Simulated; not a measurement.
Substrate model: C(100) 2x1 dimer surface, 2 rows of 3 dimers, 6 layers, bottom layer H-capped and fixed, every top atom capped by H; cell 10.1 x 7.5 Å; about 4 Å thick over the host's atoms, 24 atoms held. Level of theory: PBE-D3(BJ) (plane waves to 420 eV, PAW). k mesh 1 x 2 x 1. The slab states were run without spin polarisation. A thicker slab, a larger cell or a denser mesh can move such energies by a tenth of an eV or more. Electronic energies at 0 K: ends relaxed, saddle points by climbing-image NEB or a search from the band's top, no zero-point energy. A partial Hessian shows a single imaginary mode at the top, within the atoms moved. The ends were relaxed from one prepared geometry each.

The reaction: SiF4 exchanges a ligand with a surface C-H group and HF forms.

Start:

```csv
atom,x (Å),y (Å),z (Å)
C(17),2.710,3.144,6.358
H(30),3.134,3.143,7.372
H(46),3.135,5.659,7.371
C(48),6.094,0.629,6.357
C(50),5.736,1.886,5.540
C(51),8.097,1.886,5.541
C(52),6.917,1.886,4.593
H(63),5.666,0.627,7.370
C(64),6.093,3.144,6.353
C(65),7.739,3.144,6.357
C(66),5.736,4.402,5.540
C(67),8.097,4.402,5.541
C(68),6.917,4.402,4.593
H(78),8.167,3.145,7.369
H(79),5.654,3.147,7.360
C(80),6.093,5.659,6.357
H(95),5.669,5.659,7.371
Si(a0),6.159,2.773,10.289
F(a1),4.775,2.264,9.728
F(a2),6.126,2.717,11.866
F(a3),7.323,1.848,9.763
F(a4),6.408,4.262,9.831
```

End:

```
atom    x (Å)  y (Å)  z (Å)
------  -----  -----  -----
C(17)   2.691  3.149  6.354
H(30)   3.079  3.156  7.374
H(46)   3.121  5.667  7.374
C(48)   6.104  0.614  6.353
C(50)   5.742  1.880  5.558
C(51)   8.106  1.882  5.534
C(52)   6.917  1.889  4.600
H(63)   5.673  0.564  7.362
C(64)   6.108  3.137  6.413
C(65)   7.793  3.146  6.345
C(66)   5.736  4.403  5.568
C(67)   8.102  4.406  5.532
C(68)   6.913  4.396  4.602
H(78)   8.272  3.151  7.332
H(79)   4.809  5.829  9.491
C(80)   6.100  5.674  6.352
H(95)   5.673  5.723  7.354
Si(a0)  5.770  2.965  8.256
F(a1)   4.426  2.252  8.738
F(a2)   5.765  4.368  9.071
F(a3)   6.935  2.149  8.987
F(a4)   4.312  6.627  9.457
```

Task: Give the geometry at the top of the path.

Result: 
```csv
atom,x (Å),y (Å),z (Å)
C(17),2.68,3.13,6.36
H(30),3.05,3.11,7.38
H(46),3.10,5.67,7.38
C(48),6.11,0.61,6.36
C(50),5.74,1.88,5.58
C(51),8.11,1.88,5.54
C(52),6.92,1.89,4.61
H(63),5.69,0.56,7.37
C(64),6.13,3.12,6.45
C(65),7.81,3.15,6.35
C(66),5.74,4.42,5.57
C(67),8.11,4.41,5.53
C(68),6.92,4.39,4.60
H(78),8.30,3.17,7.33
H(79),5.14,3.77,7.23
C(80),6.12,5.69,6.35
H(95),5.72,5.74,7.37
Si(a0),6.02,2.92,8.56
F(a1),4.86,2.02,9.22
F(a2),6.71,4.12,9.36
F(a3),7.21,1.85,8.80
F(a4),4.61,4.16,8.22
```
It lies 3.24 eV over the start.
